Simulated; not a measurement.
A structure of Pt-slab on Al2O3(0001)-slab (a run towards one local minimum of the spacing) (the planes next to the gap being Al/O below and Pt above; layers strained to one cell) off equilibrium:

```xyz
32
Lattice="4.8710 0.0000 0.0000 -2.4355 4.2184 0.0000 0.0000 0.0000 35.3770" Properties=species:S:1:pos:R:3 pbc="T T T"
Al     0.0000     0.0000    11.1875
Al     2.4355     1.4062     9.0000
Al     0.0000     2.8123    10.6940
Al     2.4355     1.4062    12.8815
O      3.3795     0.0000     9.8470
O      0.7457     1.2917     9.8470
O      1.4915     2.8123    12.0345
O     -0.7457     4.1040    12.0345
O     -0.7457     1.5206    12.0345
O     -1.6898     2.9268     9.8470
Al     2.4355     1.4062    15.5626
Al     0.0000     2.8123    13.3751
Al     0.0000     0.0000    15.0691
Al     0.0000     2.8123    17.2566
O      0.9440     1.4062    14.2221
O      3.1813     2.6978    14.2221
O      1.4915     0.0000    16.4096
O     -0.7457     1.2917    16.4096
O      1.6898     2.9268    16.4096
O      3.1813     0.1145    14.2221
Pt     0.0000     0.0000    19.5696
Pt     0.0000     2.8123    19.5696
Pt     2.4355     1.4062    19.5696
Pt     1.6237     2.8123    21.8386
Pt     4.0592     1.4062    21.8386
Pt    -0.8118     4.2184    21.8386
Pt     3.2474     0.0000    24.1076
Pt     3.2474     2.8123    24.1076
Pt     0.8118     1.4062    24.1076
Pt     0.0000     0.0000    26.3766
Pt     0.0000     2.8123    26.3766
Pt     2.4355     1.4062    26.3766
```

Computed with PBE+D3(BJ) (plane waves to 420 eV, PAW). No spin–orbit coupling. Its k-point mesh 8×8×1, Fermi–Dirac width 0.05 eV. A dipole correction is on.

Question: What forces act on the atoms (eV/Å, in the order given)?

Answer: 
```csv
atom,Fx,Fy,Fz
Al1,0.000,0.000,-1.678
Al2,0.000,0.000,6.760
Al3,0.000,0.000,-0.685
Al4,0.000,0.000,-0.002
O5,-1.888,0.587,-1.238
O6,1.453,1.341,-1.238
O7,-0.010,0.159,0.021
O8,-0.133,-0.089,0.021
O9,0.143,-0.071,0.021
O10,0.435,-1.928,-1.238
Al11,0.000,0.000,0.781
Al12,0.000,0.000,0.326
Al13,0.000,0.000,1.962
Al14,0.000,0.000,-4.438
O15,-0.002,0.007,-0.273
O16,0.007,-0.002,-0.273
O17,1.417,-0.244,0.302
O18,-0.497,1.349,0.302
O19,-0.920,-1.105,0.302
O20,-0.005,-0.005,-0.273
Pt21,0.000,0.000,-0.318
Pt22,0.000,0.000,0.848
Pt23,0.000,0.000,-0.197
Pt24,0.105,0.006,0.345
Pt25,-0.047,-0.094,0.345
Pt26,-0.058,0.088,0.345
Pt27,-0.018,-0.032,-0.282
Pt28,0.037,0.001,-0.282
Pt29,-0.019,0.032,-0.282
Pt30,0.000,0.000,0.008
Pt31,0.000,0.000,0.010
Pt32,0.000,0.000,0.000
```
